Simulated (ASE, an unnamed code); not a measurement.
A thermal frame of Si2Ni, cell Si64Ni32, first heated far above this temperature, then brought to it [in the CHGNet run: it was liquid; mean temperature 1361 K (target 1370 K); density 4.32 g/cm³, volume +11 % from the start crystal's; mean pressure 0.5 GPa against a target of 0], from MD with the machine-learned potential CHGNet 0.3.0 in ASE at 1370 K. The numbers are results of PBE (plane waves, PAW; the unnamed code), not measurements.

plane-wave cutoff: 420 eV
k-points: one point, (1/4, 1/4, 1/4)
Fermi-Dirac width: 0.118 eV
spin: not polarised; no spin-orbit coupling

A check of the k-sampling: on the last frame of the same run a denser mesh moved the PBE forces by 0.054 eV/Å rms, the static pressure by 0.00 GPa and the free energy by 1 meV/atom.

```
CELL_PARAMETERS angstrom
     11.21894     0.00000     0.00000
      0.00000    11.21894     0.00000
      0.00000     0.00000    11.21894
ATOMIC_POSITIONS crystal
  Si 0.47238 0.47002 0.55578
  Si 0.96748 0.09363 0.36673
  Ni 0.84197 0.01925 0.04628
  Si 0.12786 0.24947 0.27007
  Si 0.06185 0.45122 0.23571
  Ni 0.20108 0.26938 0.45427
  Si 0.57413 0.59164 0.18058
  Si 0.26481 0.93740 0.29129
  Ni 0.11773 0.03973 0.27215
  Si 0.47663 0.25386 0.38870
  Si 0.22607 0.37946 0.61338
  Ni 0.49643 0.45345 0.31295
  Si 0.39566 0.49524 0.84837
  Si 0.22919 0.30317 0.06821
  Ni 0.09273 0.77928 0.46619
  Si 0.16279 0.87910 0.63265
  Si 0.16548 0.61268 0.50960
  Ni 0.18799 0.54768 0.72612
  Si 0.78019 0.54865 0.72797
  Si 0.39181 0.01595 0.55439
  Ni 0.10865 0.78733 0.77977
  Si 0.51266 0.30364 0.03459
  Si 0.48455 0.78262 0.13384
  Ni 0.14390 0.06836 0.57538
  Si 0.24851 0.09106 0.41557
  Si 0.07189 0.84572 0.22558
  Ni 0.23872 0.74876 0.17763
  Si 0.88378 0.35158 0.93299
  Si 0.93364 0.72304 0.33567
  Ni 0.91748 0.51309 0.37647
  Si 0.00028 0.88793 0.00864
  Si 0.29103 0.46040 0.42702
  Ni 0.67795 0.75030 0.22166
  Si 0.21164 0.85859 0.96657
  Si 0.36401 0.00967 0.89711
  Ni 0.04118 0.49657 0.93869
  Si 0.33382 0.20690 0.85346
  Si 0.03032 0.39599 0.72570
  Ni 0.87065 0.76619 0.52072
  Si 0.79465 0.60081 0.51717
  Si 0.59844 0.58254 0.39453
  Ni 0.78943 0.70678 0.89848
  Si 0.57623 0.68558 0.59647
  Si 0.29140 0.75141 0.37660
  Ni 0.24662 0.48120 0.02440
  Si 0.25073 0.64853 0.88014
  Si 0.46009 0.88700 0.77462
  Ni 0.37445 0.65313 0.52845
  Si 0.45319 0.32503 0.72046
  Si 0.39284 0.14960 0.24131
  Ni 0.18657 0.15051 0.93502
  Si 0.98172 0.93032 0.53607
  Si 0.54077 0.00209 0.06396
  Ni 0.31331 0.34299 0.21465
  Si 0.74160 0.16230 0.29900
  Si 0.42307 0.48049 0.07210
  Ni 0.39813 0.14072 0.05293
  Si 0.93805 0.14719 0.67435
  Si 0.00207 0.35998 0.46330
  Ni 0.98992 0.32579 0.11063
  Si 0.63278 0.57722 0.92887
  Si 0.79159 0.04735 0.85990
  Ni 0.45182 0.20458 0.57510
  Si 0.71743 0.37183 0.81059
  Si 0.67214 0.26303 0.53082
  Ni 0.56417 0.50810 0.74398
  Si 0.14938 0.18523 0.71145
  Si 0.08864 0.99843 0.83145
  Ni 0.81254 0.96403 0.67399
  Si 0.06718 0.12956 0.07881
  Si 0.91359 0.84589 0.79486
  Ni 0.81608 0.97092 0.44373
  Si 0.65282 0.04588 0.56903
  Si 0.45638 0.86982 0.43533
  Ni 0.64485 0.16140 0.09229
  Si 0.74404 0.40591 0.38708
  Si 0.62227 0.94142 0.35063
  Ni 0.45857 0.97105 0.26198
  Si 0.60893 0.18930 0.84643
  Si 0.78047 0.56751 0.20543
  Ni 0.83804 0.22283 0.46278
  Si 0.84462 0.90169 0.22235
  Si 0.84128 0.20995 0.12084
  Ni 0.74473 0.46290 0.02888
  Si 0.71619 0.86323 0.04937
  Si 0.31454 0.74356 0.70464
  Ni 0.85509 0.38080 0.62997
  Si 0.11331 0.59929 0.09668
  Si 0.45335 0.73931 0.93425
  Ni 0.63054 0.00477 0.75786
  Si 0.68959 0.80845 0.74928
  Si 0.91622 0.62833 0.03062
  Ni 0.98575 0.56843 0.58776
  Si 0.64669 0.35448 0.20375
  Si 0.97575 0.63603 0.78411
  Ni 0.66841 0.76249 0.45235
```

**Question.** Give the forces on all atoms (eV/Å), the static pressure (no kinetic part).

**Answer.** 
| atom | Fx Fy Fz |
|---|---|
| Si1 | 0.259 0.206 -0.762 |
| Si2 | -1.752 0.093 1.460 |
| Ni3 | 0.424 0.180 0.718 |
| Si4 | 0.042 -0.164 -0.831 |
| Si5 | -0.384 1.305 1.712 |
| Ni6 | -0.565 1.458 0.487 |
| Si7 | -1.124 -0.834 -0.867 |
| Si8 | 2.165 -2.591 -1.246 |
| Ni9 | -1.645 1.293 -2.104 |
| Si10 | 0.642 1.274 0.221 |
| Si11 | 0.445 0.121 1.480 |
| Ni12 | -1.734 -1.690 -0.521 |
| Si13 | -0.625 -0.075 0.459 |
| Si14 | -2.385 -3.074 -3.538 |
| Ni15 | -0.111 0.617 -1.206 |
| Si16 | 1.562 1.119 -1.865 |
| Si17 | 0.832 -1.358 0.649 |
| Ni18 | -0.733 -0.180 -0.917 |
| Si19 | -0.152 1.303 -0.801 |
| Si20 | -0.722 0.287 1.725 |
| Ni21 | 0.761 -1.055 2.640 |
| Si22 | 0.811 -0.797 -0.626 |
| Si23 | -0.495 1.324 0.945 |
| Ni24 | -1.183 -1.750 -1.054 |
| Si25 | 0.786 0.425 0.362 |
| Si26 | -0.279 -0.290 -0.338 |
| Ni27 | 0.615 0.210 -0.806 |
| Si28 | 1.499 0.095 0.009 |
| Si29 | -0.610 -0.335 0.110 |
| Ni30 | -0.027 0.724 -1.068 |
| Si31 | -0.707 0.083 0.150 |
| Si32 | 0.745 0.184 -1.268 |
| Ni33 | 0.456 1.125 0.416 |
| Si34 | 0.320 -0.637 0.563 |
| Si35 | -0.681 -0.594 1.428 |
| Ni36 | -0.175 -0.721 -1.579 |
| Si37 | 2.733 2.347 -1.572 |
| Si38 | 0.122 0.067 0.935 |
| Ni39 | 1.051 1.861 0.426 |
| Si40 | -1.276 -2.029 0.109 |
| Si41 | 1.078 1.599 1.313 |
| Ni42 | -0.281 0.395 -0.709 |
| Si43 | -1.034 -0.622 2.050 |
| Si44 | -0.951 -0.807 -0.294 |
| Ni45 | -0.461 1.769 -1.987 |
| Si46 | -0.300 0.846 2.101 |
| Si47 | 0.935 -0.705 -0.836 |
| Ni48 | 0.699 0.087 0.290 |
| Si49 | 0.200 0.392 1.407 |
| Si50 | -0.748 0.503 0.342 |
| Ni51 | -1.423 -0.809 -0.258 |
| Si52 | -0.202 1.694 0.689 |
| Si53 | -0.477 -1.933 -0.053 |
| Ni54 | 1.839 1.088 3.795 |
| Si55 | -0.609 -0.466 0.181 |
| Si56 | 1.509 0.463 1.157 |
| Ni57 | -0.405 0.205 -1.184 |
| Si58 | -0.488 0.073 -0.311 |
| Si59 | 0.242 -0.845 0.549 |
| Ni60 | 0.880 -0.101 -1.529 |
| Si61 | -1.413 0.850 -0.951 |
| Si62 | 0.620 0.743 -0.134 |
| Ni63 | 1.078 -0.705 -0.976 |
| Si64 | -0.736 -1.154 -0.046 |
| Si65 | -2.577 0.431 1.450 |
| Ni66 | 0.071 -0.065 -0.452 |
| Si67 | 0.069 2.421 2.527 |
| Si68 | -0.142 -0.356 -0.102 |
| Ni69 | 1.662 -0.275 -1.115 |
| Si70 | -1.654 -0.740 1.739 |
| Si71 | 0.574 0.039 0.444 |
| Ni72 | -1.558 0.480 -1.384 |
| Si73 | 0.082 0.422 -0.996 |
| Si74 | -0.457 -2.078 1.111 |
| Ni75 | 0.575 1.034 0.278 |
| Si76 | 0.414 0.094 0.098 |
| Si77 | 3.159 0.187 -0.076 |
| Ni78 | -0.084 -0.840 -2.429 |
| Si79 | -0.035 0.428 0.210 |
| Si80 | 2.201 -0.031 0.122 |
| Ni81 | 2.507 -0.505 -0.151 |
| Si82 | -0.292 0.100 0.969 |
| Si83 | 0.020 -0.543 -0.385 |
| Ni84 | 0.554 -0.592 1.212 |
| Si85 | -0.412 -0.944 -0.813 |
| Si86 | 0.270 0.046 -1.533 |
| Ni87 | -0.300 -0.793 -0.105 |
| Si88 | 0.145 1.576 1.373 |
| Si89 | -0.093 -0.575 -0.797 |
| Ni90 | -2.022 0.127 0.730 |
| Si91 | -0.623 0.097 -0.367 |
| Si92 | -0.748 -0.271 0.377 |
| Ni93 | 0.097 -0.598 0.400 |
| Si94 | 0.211 -0.162 -0.601 |
| Si95 | 0.088 -0.972 0.561 |
| Ni96 | -0.162 0.770 -0.935 |
- static pressure (no kinetic part): 3.45 GPa
